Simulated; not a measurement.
Base system: Zr in the hcp (Mg type) structure (space group P6_3/mmc, No. 194; relaxed with 0.1 eV smearing).

```xyz
2
Lattice="3.2443 0.0000 0.0000 -1.6222 2.8097 0.0000 0.0000 0.0000 5.1580" Properties=species:S:1:pos:R:3 pbc="T T T"
Zr     1.6222     0.9366     3.8685
Zr     0.0000     1.8731     1.2895
```

Cartesian axes are those of the cell as printed.

Computed with r2SCAN/PAW, without spin-orbit coupling.

Strains are applied to the cell and any free atomic positions relax.

One change was made to it. Results:

The energy goes up by 1.9 meV/atom; the shortest interatomic distance drops by 0.037 Å, from 3.187 Å to 3.150 Å; the pressure (mean of the normal stresses, compression positive) stays 0.0 GPa.

### Question
Which of these changes matches the shifts?
A. tensor shear ε_xz = +0.29 %
B. tensor shear ε_xz = +0.86 %
C. tensor shear ε_xz = +1.43 %
D. tensor shear ε_xz = +0.57 %

### Answer
C, tensor shear ε_xz = +1.43 %. For comparison, the shortest interatomic distance in the other runs: tensor shear ε_xz = +0.86 % gives 3.165 Å; tensor shear ε_xz = +0.57 % gives 3.172 Å; tensor shear ε_xz = +0.29 % gives 3.180 Å.

Whether these cells are dynamically stable was not tested. The final runs are not spin-polarised.
